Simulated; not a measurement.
Start of a relaxation of zinc blende HgSe, (001) cell, strained to HgS (held in plane at the lattice of HgS):

```
CELL_PARAMETERS angstrom
      4.23747     0.00000     0.00000
      0.00000     4.23747     0.00000
      0.00000     0.00000     6.44743
ATOMIC_POSITIONS crystal
  Hg 0.00000 0.00000 0.00000
  Se 0.50000 0.00000 0.25000
  Hg 0.50000 0.50000 0.50000
  Se 0.00000 0.50000 0.75000
```

Computed with PBE (plane waves to 420 eV, PAW). Scalar-relativistic, without spin–orbit coupling. Its k-point mesh 7×7×5, Fermi–Dirac width 0.01 eV.

Held fixed: cell quantities a, b, angles; free forces relaxed under 0.01 eV/Å.

Task: What does it relax into, and how much energy is released?

Result: The energy falls by 0.021 eV, and the end has space group I-4m2, which the start had and the run cannot lower.

```
CELL_PARAMETERS angstrom
      4.23747     0.00000     0.00000
      0.00000     4.23747     0.00000
      0.00000     0.00000     6.63463
ATOMIC_POSITIONS crystal
  Hg 0.00000 0.00000 0.00000
  Se 0.50000 0.00000 0.25000
  Hg 0.50000 0.50000 0.50000
  Se 0.00000 0.50000 0.75000
```
